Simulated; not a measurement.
# CsCl-type AlIr (cell taken from a computed entry)

These are PBE-D3(BJ) (PAW) values and carry that method's errors.

Numerical settings: plane-wave cutoff 520 eV, no spin polarisation, scalar-relativistic PAW data made under PBE.

Cell (relaxed at this level):

```cif
data_AlIr
_chemical_formula_sum 'Al1 Ir1'
_space_group_name_H-M_alt 'Pm-3m'
_space_group_IT_number 221
_space_group_name_Hall '-P 4 2 3'
_cell_length_a 2.98547
_cell_length_b 2.98547
_cell_length_c 2.98547
_cell_angle_alpha 90.000
_cell_angle_beta 90.000
_cell_angle_gamma 90.000
loop_
_atom_site_label
_atom_site_type_symbol
_atom_site_symmetry_multiplicity
_atom_site_Wyckoff_symbol
_atom_site_fract_x
_atom_site_fract_y
_atom_site_fract_z
_atom_site_occupancy
Al1 Al 1 a 0.00000 0.00000 0.00000 1
Ir1 Ir 1 b 0.50000 0.50000 0.50000 1
```

```json
{
  "lattice_constant_a": "2.985 Å"
}
```

Note: the relaxation could not lower the start's symmetry, so the cell can be a saddle point above a distorted one.

Spin–orbit coupling is not included.

The computed numbers hold no vibrational or temperature effects.

It cost very roughly 30 core-seconds of CPU time.
